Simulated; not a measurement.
TiAl: response to strain

Consider TiAl (space group P4/mmm, No. 123; relaxed with 0.1 eV smearing).

```yaml
crystal:
  lattice:
    - [2.82407, 0.00000, 0.00000]
    - [0.00000, 2.82407, 0.00000]
    - [0.00000, 0.00000, 4.07475]
  atoms:
    - { symbol: Ti, position: [0.00000, 0.00000, 0.00000] }
    - { symbol: Al, position: [0.50000, 0.50000, 0.50000] }
```

Cartesian axes are those of the cell as printed.

Strains are applied to the cell and any free atomic positions relax; under biaxial strain the out-of-plane vector relaxes too.

Computed with PBE, without spin-orbit coupling.

Candidates:
(a) biaxial strain +3.00 %, plane normal [001], relaxed out of plane
(b) biaxial strain +0.50 %, plane normal [001], relaxed out of plane
(c) biaxial strain −0.50 %, plane normal [001], relaxed out of plane

Notes on the quantities. in-plane stress: mean in-plane stress (compression positive).

Question: Order them by in-plane stress, highest first.

Answer: (c) biaxial strain −0.50 %, plane normal [001], relaxed out of plane (+0.9 GPa), (b) biaxial strain +0.50 %, plane normal [001], relaxed out of plane (-0.8 GPa), (a) biaxial strain +3.00 %, plane normal [001], relaxed out of plane (-4.2 GPa)

Whether these cells are dynamically stable was not tested. All final runs are without spin polarisation.
